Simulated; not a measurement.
Band offset of AlP/GaP (001) on GaAs by the potential line-up, from a (001) superlattice of 6 double layers of AlP and 6 of GaP (both in the zinc blende type), in-plane lattice that of GaAs; the cell holds Al6P12Ga6. Offsets are the edge of GaP less that of AlP.

Methods: PBE (plane waves to 420 eV, PAW); HSE06 (plane waves to 420 eV, PAW); HSE06 with spin-orbit coupling (plane waves to 420 eV, PAW). Geometries and values that name no level are of the first. Values not marked SOC have no spin–orbit coupling; PBE gaps are too small against experiment. Its k-point mesh 6×6×1, Fermi–Dirac width 0.01 eV. HSE06 ran on meshes of its own (4×4×1, 5×5×4, 4×4×3); its edges and gaps are taken over the mesh and over extra points off it, mostly where PBE has its edges.

| quantity (eV) | AlP | GaP |
|---|---|---|
| valence edge over the bulk's mean potential (HSE06) | 2.177 | 2.800 |
| conduction edge over the same (HSE06) | 4.045 | 4.474 |

In the superlattice the mean electrostatic potential energy in GaP lies -0.130 eV against that in AlP (PBE).

Problem. Work out the offsets and the type of alignment.

Solution. Valence: 2.800 − (2.177) + (-0.130) = +0.49 eV. Conduction: 4.474 − (4.045) + (-0.130) = +0.30 eV. The junction is type II (staggered).
